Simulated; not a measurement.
# Input and output of a self-consistent single point for V₅Ge₃ (P6_3/mcm, 16 atoms in the cell) (unnamed code)

Level of theory: PBEsol, default PAW files made with PBE (plane waves; the unnamed code).

Input:

Unnamed-code input:
```yaml
crystal:
  lattice:
    - [7.277000, 0.000000, 0.000000]
    - [-3.638500, 6.302067, 0.000000]
    - [0.000000, 0.000000, 4.963000]
  atoms:
    - { symbol: V, position: [0.333333, 0.666667, 0.000000], spin: 2.0 }
    - { symbol: V, position: [0.666667, 0.333333, 0.500000], spin: 2.0 }
    - { symbol: V, position: [0.666667, 0.333333, 0.000000], spin: 2.0 }
    - { symbol: V, position: [0.333333, 0.666667, 0.500000], spin: 2.0 }
    - { symbol: Ge, position: [0.610000, 0.000000, 0.250000] }
    - { symbol: Ge, position: [0.610000, 0.610000, 0.750000] }
    - { symbol: Ge, position: [0.000000, 0.610000, 0.250000] }
    - { symbol: Ge, position: [0.390000, 0.000000, 0.750000] }
    - { symbol: Ge, position: [0.390000, 0.390000, 0.250000] }
    - { symbol: Ge, position: [0.000000, 0.390000, 0.750000] }
    - { symbol: V, position: [0.250000, 0.000000, 0.250000], spin: 2.0 }
    - { symbol: V, position: [0.250000, 0.250000, 0.750000], spin: 2.0 }
    - { symbol: V, position: [0.000000, 0.250000, 0.250000], spin: 2.0 }
    - { symbol: V, position: [0.750000, 0.000000, 0.750000], spin: 2.0 }
    - { symbol: V, position: [0.750000, 0.750000, 0.250000], spin: 2.0 }
    - { symbol: V, position: [0.000000, 0.750000, 0.750000], spin: 2.0 }
basis:
  ecutwfc: 420.0
kpoints:
  mp_grid:
    grid: [4, 4, 5]
hamiltonian:
  xc: pbesol
  pseudopotentials:
    kind: paw
magnetization:
  spin_polarized: true
scf:
  occupations:
    method: cold
    width: 0.1
output:
  forces: true
  eigenvalues: true
  stress: true
```

Output, abridged:

```
WARN the atoms were moved onto the symmetric positions of the space group found under crystal.symmetry.tolerance 1.0e-5 (fractional …
WARN dft: RAYON_NUM_THREADS=1 ignored (pool sized by the plan → 1); use --threads N
Pseudopotentials: kind: paw
Pseudopotential: V, paw, valence charge 13
Pseudopotential: Ge, paw, valence charge 14
Crystal: 16 atoms, lattice volume = 227.604 Å³
Basis set: ecut = 420 eV, 4481 PW (Γ), exchange–correlation on 100×100×72 points (8 copies of the dense FFT grid, shifted against one another)
Bands: 141, of which v1, the nominal top of the filled ones, is band 107 counted from 1 (106 counted from 0)
Symmetry: 24 space group operations
Space group: P63/mcm (ITA 193), of the structure as read, at distance tolerance 6.1e-5 Å
Magnetic group: BNS 193.253 (UNI 1483), of the structure as read, at distance tolerance 6.1e-5 Å
k-points: 12 of 80
PAW frozen core: V, regenerated for the run's functional, and the local potential with it
PAW frozen core: Ge, regenerated for the run's functional, and the local potential with it
Initial density: superposition of atomic densities (chi_scale 0.1, normalization cell)
Starting moments: Σ|m| = 20 μB on 10 of 16 sites
Initial wavefunctions: pseudopotential atomic-orbital guess
Eigensolver: davidson
Functional: x = pbesol(κ = 0.804, μ = 0.12345679012345678), c = pbesol(β = 0.046)
SCF iter   1: F=—  HF=-54387.317301 eV  |F-HF|=—  |Δ(HF+E_count)|=         —  Δρ=1.25e-1 (↑1.25e-1 ↓6.68e-2)  dr2=1.37e1  dr2_m=1.79e1  M=3.225 μB ∫|m|=4.168 μB  β_m=0.30  ethr=3.10e-3  ⟨swp⟩=5.1  Hψ=10540  notcnv=0
Mixer restart at iter 1: flushing history
all-band conjugate gradients solve this SCF's bands
preconditioner: auto → Kerker (q_TF=auto, 2.700 Å⁻¹)
spin=Collinear: Kerker preconditioning applied to the charge; magnetization (m = ρ↑ − ρ↓) channel mixes plain (no charge-response kernel on spin).
SCF iter   2: F=—  HF=-54379.852641 eV  |F-HF|=—  |Δ(HF+E_count)|=    7.46e0  Δρ=7.94e-2 (↑7.94e-2 ↓5.56e-2)  dr2=4.46e0  dr2_m=8.95e0  M=3.287 μB ∫|m|=4.037 μB  β_m=0.59  ethr=3.10e-3  ⟨swp⟩=2.0  Hψ=4609  notcnv=0  defer=513
   [... lines left out ...]
SCF iter  18: F=—  HF=-54379.619269 eV  |F-HF|=—  |Δ(HF+E_count)|=   1.56e-5  S|Δr|=    0.00e0  Δρ=3.76e-5 (↑1.60e-5 ↓3.76e-5)  dr2=9.96e-6  dr2_m=5.56e-7  M=2.126 μB ∫|m|=3.097 μB  β_m=0.89  ethr=2.24e-9  ⟨swp⟩=2.8  Hψ=5625  notcnv=0  defer=515
SCF iter  19: F=—  HF=-54379.619269 eV  |F-HF|=—  |Δ(HF+E_count)|=   7.38e-7  S|Δr|=    0.00e0  Δρ=2.63e-5 (↑2.63e-5 ↓2.32e-5)  dr2=9.12e-6  dr2_m=7.78e-8  M=2.131 μB ∫|m|=3.107 μB  β_m=0.74  ethr=2.24e-9  ⟨swp⟩=2.0  Hψ=5162  notcnv=0  defer=515
SCF iter  20: F=—  HF=-54379.619269 eV  |F-HF|=—  |Δ(HF+E_count)|=   6.37e-7  S|Δr|=    0.00e0  Δρ=8.25e-6 (↑6.63e-6 ↓8.25e-6)  dr2=9.62e-7  dr2_m=1.50e-8  M=2.131 μB ∫|m|=3.108 μB  β_m=0.81  ethr=2.24e-9  ⟨swp⟩=2.0  Hψ=3524  notcnv=0  defer=515
SCF iter  21: F=-54379.619269 eV  HF=-54379.619269 eV  |F-HF|=6.07e-9  |Δ(HF+E_count)|=   1.33e-8  S|Δr|=    0.00e0  Δρ=1.27e-6 (↑1.27e-6 ↓1.22e-6)  dr2=1.28e-8  dr2_m=1.25e-9  M=2.132 μB ∫|m|=3.109 μB  ethr=4.67e-11  ⟨swp⟩=7.8  Hψ=13583  notcnv=0
SCF 1 converged in 21 iterations: F = -54379.619269 eV  dr2 = 1.28e-8
Crystal: 16 atoms, lattice volume = 227.604 Å³
Symmetry: 8 space group operations
k-points: 21 of 80
SCF iter   1: F=—  HF=-54387.775312 eV  |F-HF|=—  |Δ(HF+E_count)|=         —  Δρ=1.17e-1 (↑1.17e-1 ↓8.42e-2)  dr2=1.40e1  dr2_m=1.85e1  M=1.576 μB ∫|m|=3.850 μB  β_m=0.30  ethr=3.10e-3  ⟨swp⟩=5.1  Hψ=18392  notcnv=0
Mixer restart at iter 1: flushing history
preconditioner: auto → Kerker (q_TF=auto, 2.700 Å⁻¹)
spin=Collinear: Kerker preconditioning applied to the charge; magnetization (m = ρ↑ − ρ↓) channel mixes plain (no charge-response kernel on spin).
SCF iter   2: F=—  HF=-54379.899525 eV  |F-HF|=—  |Δ(HF+E_count)|=    7.88e0  Δρ=7.42e-2 (↑7.42e-2 ↓6.17e-2)  dr2=4.43e0  dr2_m=8.87e0  M=1.591 μB ∫|m|=3.904 μB  β_m=0.57  ethr=3.10e-3  ⟨swp⟩=2.0  Hψ=7929  notcnv=0  defer=1018
SCF iter   3: F=—  HF=-54379.379599 eV  |F-HF|=—  |Δ(HF+E_count)|=   5.20e-1  Δρ=1.68e-2 (↑1.30e-2 ↓1.68e-2)  dr2=7.72e-1  dr2_m=3.86e-1  M=1.254 μB ∫|m|=3.300 μB  β_m=0.73  ethr=2.07e-3  ⟨swp⟩=2.3  Hψ=7575  notcnv=0  defer=1018
SCF iter   4: F=—  HF=-54379.628177 eV  |F-HF|=—  |Δ(HF+E_count)|=   2.49e-1  Δρ=3.59e-3 (↑3.59e-3 ↓3.50e-3)  dr2=9.63e-2  dr2_m=1.52e-2  M=1.078 μB ∫|m|=2.752 μB  β_m=0.86  ethr=3.61e-4  ⟨swp⟩=2.5  Hψ=8751  notcnv=0  defer=971
SCF iter   5: F=—  HF=-54379.636976 eV  |F-HF|=—  |Δ(HF+E_count)|=   8.80e-3  Δρ=3.06e-3 (↑2.74e-3 ↓3.06e-3)  dr2=4.89e-2  dr2_m=9.61e-3  M=1.131 μB ∫|m|=2.416 μB  β_m=0.93  ethr=4.50e-5  ⟨swp⟩=2.0  Hψ=7931  notcnv=0  defer=971
SCF iter   6: F=—  HF=-54379.654186 eV  |F-HF|=—  |Δ(HF+E_count)|=   1.72e-2  Δρ=2.98e-3 (↑2.41e-3 ↓2.98e-3)  dr2=1.19e-2  dr2_m=1.10e-2  M=1.213 μB ∫|m|=2.261 μB  β_m=0.79  ethr=2.29e-5  ⟨swp⟩=2.2  Hψ=10593  notcnv=0  defer=971
SCF iter   7: F=—  HF=-54379.653354 eV  |F-HF|=—  |Δ(HF+E_count)|=   8.33e-4  Δρ=2.13e-3 (↑1.90e-3 ↓2.13e-3)  dr2=3.15e-3  dr2_m=7.82e-3  M=1.279 μB ∫|m|=2.162 μB  β_m=0.90  ethr=5.56e-6  ⟨swp⟩=2.0  Hψ=10657  notcnv=0  defer=969
   [... lines left out ...]
WARN: the starting moments were not kept: 4 of 10 ended reversed and 6 kept their direction, counting a site from 0.1 of the cell's largest site moment …
Absolute magnetization: 3.1110 μB (∫|ρ↑−ρ↓|, with the PAW one-centre terms)
Free energy (F): -54379.619269 eV
Fermi energy:    15.556775 eV
   [... lines left out ...]
  max |Σ_I F_I| component: 2.08e-17 eV/Å
--- Stress (GPa, compression-positive) ---
       -6.776863      -0.000000       0.000000
       -0.000000      -6.776863       0.000000
        0.000000       0.000000      -7.076216
  P = ⅓ Tr σ = -6.8766 GPa (-68.766 kbar)
  The stress holds the Pulay correction. Without it, at fixed plane waves, as pw.x and ABINIT print it: P = -6.9272 GPa
--- Band table (eV; the first three rows and the last of 24) ---
  k-point 0 ↑: bands = ["-48.6884", "-48.6762", "-48.6762", "-48.6657", "-48.6654", "-48.6654", "-48.3028", "-48.3024", "-48.1626", "-48.1625", "-22.7053", "-22.6989", "-22.6989", "-22.6965", "-22.6898", "-22.6731", "-22.6726", "-22.6726", [...]
  k-point 1 ↑: bands = ["-48.6862", "-48.6752", "-48.6752", "-48.6679", "-48.6664", "-48.6664", "-48.2896", "-48.2892", "-48.1762", "-48.1761", "-22.7082", "-22.7082", "-22.6953", "-22.6913", "-22.6833", "-22.6833", "-22.6677", "-22.6507", [...]
  k-point 2 ↑: bands = ["-48.6805", "-48.6735", "-48.6724", "-48.6724", "-48.6691", "-48.6691", "-48.2548", "-48.2546", "-48.2114", "-48.2114", "-22.7139", "-22.7139", "-22.7032", "-22.7032", "-22.6924", "-22.6897", "-22.6538", "-22.6399", [...]
  k-point 11 ↓: bands = ["-48.3495", "-48.3481", "-48.3098", "-48.3087", "-48.3077", "-48.3017", "-48.2990", "-48.2990", "-48.2952", "-48.2928", "-22.4427", "-22.4383", "-22.4304", "-22.4210", "-22.4123", "-22.4059", "-22.3953", "-22.3912", [...]
```

The first SCF converged in 21 iterations. With a second one, started at lower symmetry, the run took 37 in all.

The starting cell comes from a database of published, mostly measured structures (it also holds non-ambient and calculated ones), without a prior relaxation at this level. The moments shrank to a small part of their start, a low-spin state that need not be the lowest. The program warned that 4 of the 10 starting moments ended reversed, so the ferromagnetic start became a ferrimagnetic order. With a pressure of about -7 GPa the cell is away from its equilibrium volume at this level. The unnamed code's pressure includes its estimate of the finite-basis (Pulay) stress.

Cost on one core of a shared machine: roughly 4 min.
